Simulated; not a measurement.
System: CsCl-type TlI (high-temperature phase). Method: rVV10 (PAW).

Settings: plane-wave cutoff 500 eV, scalar-relativistic PAW data made under PBE.

Computed at the level's own relaxed cell.

**Question.** Give the computed volume per atom and lattice constant a.

**Answer.** 
volume per atom: 37.81 Å³/atom
lattice constant a: 4.229 Å

Spin–orbit coupling is not included; it can shift volumes and moduli of such heavy elements.

Computed values are for the static lattice.

It cost about 17 core-seconds (a rough figure) of CPU time.

The program is a first-principles code.
